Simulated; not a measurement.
Consider MoP (space group P-6m2, No. 187; a = 3.206 Å, c = 3.174 Å).

Computed with PBEsol, no spin-orbit coupling, earlier PAW set.

For the base:

```
Item                   Value
-------------------  -------
Lattice parameter a  3.206 Å
```

The change: every Mo is replaced by Ni; the structure is relaxed again.

Question: Estimate the effect on the lattice parameter a.

Answer: The lattice parameter a rises by 0.215 Å, from 3.206 Å to 3.421 Å.

No phonon test of stability was made. As relaxed here, NiP is a hypothetical phase, not in the database extracts checked. Seeded moments were not kept for Mo → Ni. The final runs are not spin-polarised. An odd electron count without spin: NiP and MoP. NiP keeps the space group P-6m2, but its cell flattens strongly: c is 2.466 Å, against 3.174 Å in MoP. So a grows although the volume per atom shrinks, from 14.13 to 12.50 Å³, and NiP may no longer count as the parent's structure type.
